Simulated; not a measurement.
Start from SnTe in the rock salt structure (space group Fm-3m, No. 225; a = 6.409 Å). Axes: x, y, z lie along the cube axes.

Method: PBE, scalar-relativistic without spin-orbit coupling, earlier PAW set.

Strains are applied to the cell and any free atomic positions relax; under biaxial strain the out-of-plane vector relaxes too; under stress the whole cell relaxes.

One change was made to it. Results:

The energy grows by 0.8 meV/atom; the band gap becomes zero (base: 0.05 eV); the volume per atom shrinks by 0.25 Å³ (32.91 Å³ → 32.66 Å³).

Which change produced these results?
A) biaxial strain −3.24 %, plane normal [111], relaxed out of plane
B) isotropic strain +1.72 %
C) biaxial strain +1.55 %, plane normal [001], relaxed out of plane
D) uniaxial strain ε_yy = −0.13 %
E) uniaxial stress, 1 GPa compression along z

E, uniaxial stress, 1 GPa compression along z. For comparison, the volume per atom in the other runs: biaxial strain −3.24 %, plane normal [111], relaxed out of plane gives 31.81 Å³; biaxial strain +1.55 %, plane normal [001], relaxed out of plane gives 33.91 Å³; isotropic strain +1.72 % gives 34.64 Å³; uniaxial strain ε_yy = −0.13 % gives 32.87 Å³.

With Te present, leaving out spin-orbit coupling can change the band edges. Beyond what the load breaks, stability against distortions was not tested. All final runs are without spin polarisation. Gaps under 0.05 eV, about the width of the smearing, are given as zero. A zero or small gap of SnTe can be the functional's error rather than a property of the material.
